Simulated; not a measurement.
Structures of equal composition on the (0001) surface of wurtzite GaN (Ga plane on top): 2x2 O adatom at H3; 2x2 O adatom at T4. The slabs share one bottom face, and each structure is named by its start. These are constructed structures in small cells; real faces may alloy, dewet or reconstruct in larger ones, and not all known structures of the face are among them. Slabs of about 14 Å, Fermi-Dirac smearing of 0.025 eV. Bottom of the slabs: H caps. Relaxed from the named starts with such symmetry as they have, on meshes of like density; energies extrapolated to zero smearing; spin only where a row says so; no spin-orbit coupling, no U. Brackets mark spin-polarised runs, whose order is one that fits the cell. Where a second, spin-polarised start was run, the lower counts.

Method: PBE (plane waves to 420 eV, PAW).

Task: Rank these by energy per 1x1 cell (lowest first), as PBE gives it.

Result: 2x2 O adatom at H3 (0.000 eV [spin start, no net moment], no gap on the mesh), 2x2 O adatom at T4 (0.233 eV [spin start, no net moment], metallic: the number of filled bands differs between k-points)
